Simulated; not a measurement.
Substrate model: Ge(100) surface of dimers buckled in the p(2x2) pattern, one row of 4 dimers, 4 layers, bottom layer H-capped and fixed; cell 8.1 x 16.1 Å; about 5 Å thick over the host's atoms, 24 atoms held; the lower dihydride is canted and the layers over it are shifted sideways by a few tenths of an Å, alike in all states. The numbers are results of PBE-D3(BJ) (plane waves to 420 eV, PAW), not measurements. Sampling: 2x1x1 k points. Some slab states were started with spin and the others were run without it. No Hubbard U. Slab thickness, cell and mesh are as stated and are not converged limits. Energies are static: no zero-point or thermal part. Each state was relaxed from one prepared geometry.

One MoCl5 a cell is brought to Ge(100) with buckled dimers. Relaxed result near the molecule:

```
atom    x (Å)   y (Å)   z (Å)
------  -----  ------  ------
Ge(24)  1.289   9.091   7.094
Ge(26)  3.772   9.080   6.300
Ge(27)  4.193  13.075   7.029
Mo(a0)  3.875   9.433  10.326
Cl(a1)  5.085   8.842   8.381
Cl(a2)  4.327  11.155  11.695
Cl(a3)  1.930   8.359  10.649
Cl(a4)  5.182   7.912  11.478
Cl(a5)  2.694  11.056   8.896
```

**Question.** What is the energy change on arrival against the free MoCl5 and the slab before, and how much of it is dispersion?

**Answer.** -1.32 eV (negative: bound); the D3 term gives -0.54 eV of it, the free MoCl5 being spin-polarised. Bonds to the surface: Ge(26)-Cl(a1) 2.47 Å. A bond of the molecule or of the site has already stretched, broken or formed on arrival.

Here MoCl5 is the monomer.
